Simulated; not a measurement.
Consider a 12-atom supercell of SiO2 in the rutile structure (space group P4_2/mnm, No. 136; a = 4.185 Å, c = 2.669 Å) at its relaxed geometry.

All numbers come from Kohn–Sham DFT with the r2SCAN functional, run with PAW and 500 eV plane waves, no SOC.

Base values:

Pressure: 0.0 GPa

One thing is altered: a neutral O vacancy, atoms relaxed at fixed cell, starting from a slightly rattled geometry.

### Question
What happens to the pressure?

### Answer
The pressure goes from zero to -3.4 GPa.

### Question
Estimate the effect on the largest displacement of a host atom from its site in the perfect cell.

### Answer
The largest displacement of a host atom from its site in the perfect cell comes out as 0.06 Å.

In so small a cell the defect repeats every few ångströms: this is an ordered compound, not a dilute defect. Starting moments died away, wholly or in part, for O vacancy; another magnetic solution may exist. The defect cell is spin-polarised and ends with 0.0 μB.
